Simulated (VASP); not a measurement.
## InAs: energy against strain

InAs (zinc blende, F-43m, 27.434 Å³/atom and stress up to 0.01 GPa in the relaxed cell, cube axes along x, y and z) under a strain ε along a cube axis (axis z), the other axes held. LDA in VASP (plane waves, PAW), 480 eV, 10×10×10 Γ-centred mesh, Methfessel-Paxton smearing 0.10 eV; ions are relaxed, or left where forces stay under 0.02 eV/Å, within the symmetry of each cell.

Here s stands for strain and y for E less E0.

```
strain (%)  E less E0 (meV/atom)
----------  --------------------
-1.50                       1.69
-1.00                       0.76
-0.50                       0.20
0.00                        0.00
0.50                        0.17
1.00                        0.69
1.50                        1.57
3.00                           ?
```

Problem. Using a parabola, estimate the missing y at s = 3.00 from the other rows, showing the fit.

Solution. Least squares gives y = 0.002 - 0.0379·s + 0.7233·s². Residuals (row less fit): 0.004, -0.003, -0.002, -0.002, 0.006, 0.003, -0.003; standard error 0.005 (degrees of freedom: 4). Twice the quadratic coefficient over the volume, 2 × 0.7233 meV × 10⁴ × 0.1602 / 27.434 Å³, is the elastic constant C11 = 84.5 ± 0.2 GPa (± standard error of the fit, which holds the terms cut off). At the withheld row, y = 0.002 - 0.0379 × 3.0 + 0.7233 × 3.0² = 6.398 meV/atom. The calculation gives 6.27 meV/atom, 0.128 meV/atom below the prediction (2.0 % of the range of y in the table). The row lies outside the fitted rows, so this is an extrapolation. The scatter of the fitted rows lies at the last printed digit.

A polynomial of degree 3 through the 12 other runs of the series gives 6.27 there, so most of the miss is curvature that the fit leaves out. This level leaves no gap over 0.05 eV at strain -1.00, -0.50, 0.00, 0.50, 1.00, 1.50, 3.00 %. Rows are the converged runs of the series near zero and its far end; series whose fitted rows scatter by over a few per cent of the range, as at a crossing or softening among them, aren't shown in this form, nor equations of state whose B0' disagrees with the runs' pressures. Most that stay on the fit to the last digits aren't either.
